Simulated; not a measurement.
Lu, response to strain

The reference is Lu in the hcp (Mg type) structure (space group P6_3/mmc, No. 194; relaxed with 0.1 eV smearing).

```xyz
2
Lattice="3.4432 0.0000 0.0000 -1.7216 2.9819 0.0000 0.0000 0.0000 5.3669" Properties=species:S:1:pos:R:3 pbc="T T T"
Lu     1.7216     0.9940     4.0251
Lu     0.0000     1.9879     1.3417
```

Cartesian axes are those of the cell as printed.

Strains are applied to the cell and any free atomic positions relax.

Calculations: PBEsol (PAW, no spin-orbit coupling).

Notes on the quantities. energy relative to the base: free energy F.

```json
[
 {"uniaxial strain ε_zz (%)": "-3", "energy relative to the base (meV/atom)": "8.1"},
 {"uniaxial strain ε_zz (%)": "-2.5", "energy relative to the base (meV/atom)": "?"},
 {"uniaxial strain ε_zz (%)": "-2", "energy relative to the base (meV/atom)": "3.6"},
 {"uniaxial strain ε_zz (%)": "-1.5", "energy relative to the base (meV/atom)": "2.0"},
 {"uniaxial strain ε_zz (%)": "-1", "energy relative to the base (meV/atom)": "0.9"},
 {"uniaxial strain ε_zz (%)": "-0.5", "energy relative to the base (meV/atom)": "0.2"},
 {"uniaxial strain ε_zz (%)": "0", "energy relative to the base (meV/atom)": "0.0"}
]
```

### Question
Fit ΔE = Aε² + Bε³ (ε in %) to the rows shown and predict the withheld row.

### Answer
Least squares on the printed values gives A = 0.890 and B = -0.0033 meV/atom (largest residual 0.0 meV/atom); this predicts 5.6 meV/atom, and the run gives 5.6 meV/atom, in agreement.

No phonon test of stability was made.
